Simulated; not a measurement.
The reference is GaN in the zinc blende structure (space group F-43m, No. 216; a = 4.549 Å). Axes: x, y, z lie along the cube axes.

The values are results of plane-wave PAW DFT at the PBE level (unnamed code 420 eV), no spin-orbit coupling, not measurements.

One thing is altered: uniaxial strain ε_zz = +2.50 %, all other strain components held at zero; the atoms relax in the strained cell.

Predict the stress tensor and what it implies for the stiffness.

Stress of the strained cell less that of the base (GPa, compression positive):
```
  -2.98    0.00    0.00
   0.00   -2.98    0.00
   0.00    0.00   -6.20
```

Then −Δσ_ii/ε with ε = 0.0250 gives secant stiffness values (nonlinear terms included at this strain): C33 ≈ 248 GPa, C13 ≈ 119 GPa and C23 ≈ 119 GPa.

As a check, the harmonic strain energy −½ V₀ Δσ:ε is 5.7 meV/atom; the computed energy rise is 5.7 meV/atom.

Whether these cells are dynamically stable was not tested. This is not the structure that GaN has at room temperature and ambient pressure.
